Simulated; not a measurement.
Structures of equal composition on the (100) surface of rock-salt TiN: Ta on all Ti sites of the second plane; Ta on all Ti sites of the top plane. The slabs share one bottom face, and each structure is named by its start. These are constructed structures in small cells; real faces may alloy, dewet or reconstruct in larger ones, and not all known structures of the face are among them. Slabs of about 10 Å with all that they carry, Fermi-Dirac smearing of 0.1 eV. Bottom of the slabs: a bare face, its two planes held. Relaxed from the named starts with such symmetry as they have, on meshes of like density; energies extrapolated to zero smearing; no spin-orbit coupling, no U. Spin-polarised runs, if any, are marked in brackets, and their order is one that fits the cell; the others ran without spin.

Host crystal: rock-salt TiN, a metal or without a clear band gap (PBE).

All values below come from r2SCAN, at the PBE geometry (plane waves to 500 eV, PAW).

Rank these by energy per 1x1 cell (lowest first), as r2SCAN, at the PBE geometry gives it.

Ta on all Ti sites of the top plane (0.000 eV), Ta on all Ti sites of the second plane (0.307 eV)
